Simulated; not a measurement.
Abridged output:

```
Relaxation: its limit of steps is 50 (relax.max_steps)
Pseudopotential: Mo, paw, valence charge 14
Pseudopotential: Si, paw, valence charge 4
Crystal: 3 atoms, lattice volume = 40.090 Å³
Basis set: ecut = 500 eV, 1023 PW (Γ), exchange–correlation on 144×144×144 points (64 copies of the dense FFT grid, shifted against one another)
Bands: 15, of which v1, the nominal top of the filled ones, is band 11 counted from 1 (10 counted from 0)
Symmetry: 8 space group operations
k-points: 428 of 2744
Functional: x = r2scan, c = r2scan; τ floored in thin density (d = 2e-4 eV/Å³)
SCF iter   1: F=—  HF=-6248.024564 eV  |F-HF|=—  |Δ(HF+E_count)|=         —  Δρ=9.05e-2  dr2=4.83e0  dr2_τ=1.81e-1  ethr=3.10e-3  ⟨swp⟩=6.0  Hψ=39198  notcnv=0
SCF iter   2: F=—  HF=-6247.155152 eV  |F-HF|=—  |Δ(HF+E_count)|=   8.69e-1  Δρ=3.40e-2  dr2=3.85e-1  dr2_τ=1.07e-1  ethr=3.10e-3  ⟨swp⟩=2.3  Hψ=16009  notcnv=0
SCF 1 converged in 8 iterations: F = -6247.165899 eV  dr2 = 4.33e-9
relax step   1: F+E_penalty+E_count = -6247.16589851 eV  Δ(F+E_penalty+E_count) = +0.000e0 eV  max|allowed force component| = 1.072e-5 eV/Å  Δτ_max = 0.0000 Å  P = +0.000 GPa  Ω = 40.090 Å³  (8 SCF iters, dr2 threshold 1.00e-7 eV, accepted)
[... steps on the carried basis left out ...]
relax step   6: F+E_penalty+E_count = -6247.16557079 eV  Δ(F+E_penalty+E_count) = +1.480e-5 eV  max|allowed force component| = 1.203e-4 eV/Å  Δτ_max = 0.0000 Å  P = +0.332 GPa  Ω = 40.025 Å³  stress off target by 2.48e-3 GPa  SCF on the basis re-selected at this cell (its energy is not comparable with the rows above)  (5 SCF iters)
SCF converged after 5 iterations
Free energy (F): -6247.165571 eV
Internal energy: -6247.163724 eV  (E = F + TS)
E sigma→0 (E₀):  -6247.164647 eV
Entropy (-TS):   -0.001847 eV (-0.616 meV/atom)
Fermi energy:    16.056734 eV
--- Forces (eV/Å), atoms counted from 1 ---
  atom   1  Mo     0.00000000     0.00000000     0.00000000
  atom   2  Si     0.00000000     0.00000000     0.00012033
  atom   3  Si     0.00000000     0.00000000    -0.00012033
--- Stress (GPa, compression-positive) ---
        0.998068       0.000000       0.000000
        0.000000      -0.002483       0.000000
        0.000000       0.000000       0.001309
  P = ⅓ Tr σ = 0.3323 GPa (3.323 kbar)
--- Relaxed structure (5 steps of the walk, 4 accepted, 1 SCFs on fresh bases) ---
  cell:  # Å, volume = 40.0246 Å³
    - [-1.5968874015404328, 1.602118481714885, 3.9110886747222993]
    - [1.5968874015404328, -1.602118481714885, 3.9110886747222993]
    - [1.5968874015404328, 1.602118481714885, -3.9110886747222993]
  atoms:
    - { symbol: Mo, position: [1.2998784211269845e-21, 1.2998784211269712e-21, -1.3369531174883508e-35] }
    - { symbol: Si, position: [0.3352798853059338, 0.3352798853059338, -8.29896347902297e-36] }
    - { symbol: Si, position: [0.664720114694066, 0.664720114694066, 8.861351116358658e-36] }
```

Problem. What was computed, and what are the main results?

Solution. MoSi2, 3 atoms in the cell, with r2SCAN, no spin-orbit coupling, earlier PAW set, from a series relaxed to a target (uniaxial stress, 1 GPa compression along x). The last SCF converged to F = -6247.165571 eV, or -2082.3885 eV per atom. The total energy compares only with runs of the same code, potentials and settings.

The crystal has no gap in this calculation, so anisotropic stresses and small strain energies depend on the k-mesh, here 14×14×14. Load acts through the strain it causes; cell and atoms are relaxed under it. Beyond what the load breaks, stability against distortions was not tested. All final runs are without spin polarisation. The cell was made from MoSi2 (space group I4/mmm, No. 139) by this change: uniaxial stress, 1 GPa compression along x.

Keys are those of the program.
